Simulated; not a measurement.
TaSe2 (P6₃/mmc, No. 194; undistorted form, which takes a superstructure on cooling): properties by level of theory

| level (code) | equilibrium lattice constant a (Å) | c axis length (Å) |
|---|---|---|
| LDA | 3.393 | 12.220 |
| PBE-D3(BJ) | (withheld) | (withheld) |
| PBE-D4 | (withheld) | 12.574 |

### Question
What belongs in the gaps?

### Answer

- PBE-D3(BJ), equilibrium lattice constant a (Å): 3.425
- PBE-D3(BJ), c axis length (Å): 12.360
- PBE-D4, equilibrium lattice constant a (Å): 3.435

The program's density-functional and Hartree–Fock values are scalar-relativistic unless marked +SOC, with PAW data made under PBE.

The computed numbers hold no vibrational or temperature effects.
